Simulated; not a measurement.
**How far to go with the plane-wave cutoff: PbF2 (I4mm, 3 atoms in the cell)**

```xyz
3
Lattice="0.0000 2.9552 2.9552 2.9552 0.0000 2.9552 2.9552 2.9552 0.0000" Properties=species:S:1:pos:R:3 pbc="T T T"
Pb     0.0000     0.0000     0.0500
F      1.4776     1.4776     1.4776
F      4.4327     4.4327     4.4327
```

Computed with PBEsol, default PAW files made with PBE (plane waves).

Base settings: basis.ecutwfc = 420 eV; kpoints.mp_grid.grid = 7 7 7; hamiltonian.xc = pbesol; hamiltonian.pseudopotentials = {kind: paw} (the program's default PAW files); scf.occupations.method = fermi_dirac; scf.occupations.width = 0.02 eV.

The second cell is the first with its lattice scaled by 0.98.

The mesh stays at the base's, so the ladder's end is converged at best in this setting alone.

The first pressure column holds the program's estimate of the finite-basis (Pulay) stress, which hides part of the cutoff error; the other is without it.

Only quantities that move along the ladder and can be compared are tabulated.

The count of work is k-points × plane waves × bands × iterations; it is no time. 

The starting cell has typed, rounded lattice constants, without a prior relaxation at this level. Its lattice was rescaled by up to half a per cent. One atom was moved a little off its site on purpose.

Steps (basis.ecutwfc): 145 eV; 170 eV; 190 eV; 210 eV; 230 eV; 250 eV; 295 eV; 335 eV; 380 eV; 420 eV; 460 eV; 505 eV; 565 eV; 630 eV; 735 eV; 840 eV; 1010 eV.

Question: What is the coarsest basis.ecutwfc that holds the energy of the compressed cell less the first within 1 meV/atom of the last step, with all finer ones?

Answer: 335 eV, at 0.23 of the last step's count of work; the step before is off by 5.0 meV/atom.

Question: What is the state of the free energy at the end of the ladder?

Answer: Still drifting one way, by 0.82 meV/atom over the last two steps, so the last step is no safe reference.

Question: What is the coarsest basis.ecutwfc that holds the forces within 0.02 eV/Å of the last step, with all finer ones?

Answer: 335 eV, at 0.23 of the last step's count of work; the step before is off by 0.041 eV/Å.

| basis.ecutwfc | free energy less the last step's (meV/atom) | energy of the compressed cell less the first (meV/atom) | pressure (GPa) | pressure without the Pulay estimate (GPa) | largest difference of a force vector from the last step's (eV/Å) | count of work / last |
|---|---|---|---|---|---|---|
| 145 eV | 38112.17 | -59.77 | -0.95 | -900.76 | 1.665 | 0.073 |
| 170 eV | 19641.20 | 27.60 | -13.20 | -563.16 | 0.015 | 0.10 |
| 190 eV | 11569.21 | -169.87 | -8.68 | -377.38 | 0.252 | 0.12 |
| 210 eV | 6635.15 | 11.63 | -5.80 | -244.29 | 0.295 | 0.11 |
| 230 eV | 3824.74 | 5.58 | -2.77 | -157.34 | 0.196 | 0.13 |
| 250 eV | 2131.99 | 27.47 | 0.76 | -98.00 | 0.058 | 0.14 |
| 295 eV | 530.20 | 8.07 | -0.08 | -31.43 | 0.041 | 0.19 |
| 335 eV | 136.76 | 12.29 | -0.50 | -10.48 | 0.005 | 0.23 |
| 380 eV | 25.54 | 12.77 | -0.43 | -2.85 | 0.001 | 0.24 |
| 420 eV | 4.94 | 13.11 | -0.39 | -0.90 | 0.001 | 0.26 |
| 460 eV | 1.69 | 13.14 | -0.38 | -0.43 | 0.001 | 0.31 |
| 505 eV | 1.45 | 13.14 | -0.38 | -0.38 | 0.001 | 0.37 |
| 565 eV | 1.20 | 13.11 | -0.38 | -0.40 | 0.000 | 0.43 |
| 630 eV | 0.96 | 13.10 | -0.38 | -0.39 | 0.000 | 0.49 |
| 735 eV | 0.82 | 13.09 | -0.39 | -0.40 | 0.000 | 0.61 |
| 840 eV | 0.37 | 13.07 | -0.39 | -0.41 | 0.000 | 0.76 |
| 1010 eV | 0.00 | 13.07 | -0.39 | -0.39 | 0.000 | 1.0 |

The energy difference between the two cells stays within 1 meV/atom of the last step's from 335 eV on, the total only from 630 eV on: much of the error is common to both cells and cancels.

At the lowest cutoff the pressure without the Pulay estimate lies 900 GPa under the last step's, the usual sign of Pulay stress in an incomplete plane-wave basis.

Keys are those of the program.
